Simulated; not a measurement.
WS2: S → Ru

Consider WS2 in the 2H-MoS2 type structure (space group P6_3/mmc, No. 194; a = 3.1541 Å, c = 12.1373 Å; layered, stacked along the Cartesian z axis).

Now apply this change: full substitution S → Ru; the structure is relaxed again.

Level of theory: PBE-D3(BJ) (PAW, no spin-orbit coupling). Settings: 19×19×4 k-points, 0.05 eV Fermi–Dirac smearing, for the changed cell.

The density increases by 7.11 g/cm³ to 14.99 g/cm³ and the c/a ratio rises by 0.928 to 4.776. The space group remains P6_3/mmc (No. 194) and the band gap changes from 0.88 eV to zero.

Final structure:

```
CELL_PARAMETERS angstrom
      2.74481     0.00000     0.00000
     -1.37240     2.37707     0.00000
      0.00000     0.00000    13.10916
ATOMIC_POSITIONS crystal
  W  0.33333 0.66667 0.25000
  W  0.66667 0.33333 0.75000
  Ru 0.33333 0.66667 0.58151
  Ru 0.66667 0.33333 0.08151
  Ru 0.66667 0.33333 0.41849
  Ru 0.33333 0.66667 0.91849
```

With W present, leaving out spin-orbit coupling can change the band edges. Whether these cells are dynamically stable was not tested. As relaxed here, Ru2W is a hypothetical phase, not in the database extracts checked. All final runs are without spin polarisation. Ru2W changed shape or symmetry markedly on relaxing and may have left the parent's structure type. The D3 term's C6 switches between coordination references near this geometry, which can add small steps to energies.
